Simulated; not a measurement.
Pulling apart bcc Nb on a (110) plane

A periodic column of 6 atoms of bcc Nb on a (110) plane, 14.0 Å high with a cross-section of 7.75 Å², is opened rigidly by δ between two planes (Nb and Nb) that lie 2.34 Å apart in the crystal; no atom relaxes. E is the energy per area over the closed crystal. It reaches 4.19 J/m² at δ = 3.5 Å and 4.261 J/m² at 7 Å, which is taken as W, the work of separation into unrelaxed faces. Rose's binding relation, made for metals, has E = W·[1 - (1 + t)·exp(-t)] with t = δ/λ, so each row gives a t, and t should be a line through zero in δ. At large t a small error in W moves t much: 1 % in W is about 0.05 at t = 3. Level of theory: PBE (plane waves to 420 eV, PAW). All rows share a 15×15×3 k mesh and Fermi-Dirac smearing of 0.1 eV (energies taken to zero smearing), without spin polarisation or spin-orbit coupling.

```
δ (Å)     t  E (J/m²)
-----  ----  --------
0.30   0.40     0.267
0.45   0.62     0.554
0.60   0.85     0.895
0.80   1.16     1.380
1.00   1.48     1.856
1.70      ?         ?
```

### Question
Fit t against δ with a straight line, and predict the withheld value at δ = 1.70.

### Answer
With u = δ - 0.63, the rows have u = -0.33000, -0.18000, -0.03000, 0.17000, 0.37000. Means: u 0, t 0.902. About the means, the sum of products is 0.47570 and the sum of squares of u is 0.30800; the slope is their ratio. Least squares gives t = 0.902 + 1.544·u. Residuals (row less fit): 0.008, -0.004, -0.006, -0.004, 0.007; standard error 0.008 (degrees of freedom: 3). The slope gives λ = 0.65 Å, and the line's value at δ = 0 is -0.07, where the relation has zero. The relation's largest opening stress is W/(e·λ) = 4.261/(2.718 × 0.65) × 10 = 24 GPa; the steepest step between computed openings has 24 GPa. At the withheld row, u = 1.07000, so t = 0.902 + 1.544 × 1.07000 = 2.554. The calculation gives 2.63, 0.076 above the prediction (3.4 % of the range of t in the table). The row lies outside the fitted rows, so this is an extrapolation.

 Openings of 0.15, 1.3, 2.2 and 2.8 Å were run too and aren't shown. Only series are tabulated where E rises all the way to W of 0.6 J/m² or more and the shown t lie near a line through zero, so the table doesn't show how often the relation holds.

In energy, the predicted t means E = 4.261 × [1 - (1 + 2.55)·exp(-2.55)] = 3.08 J/m², against 3.15 J/m² from the run.

Each row is one calculation, so residuals can be the form's limits or numerical noise.
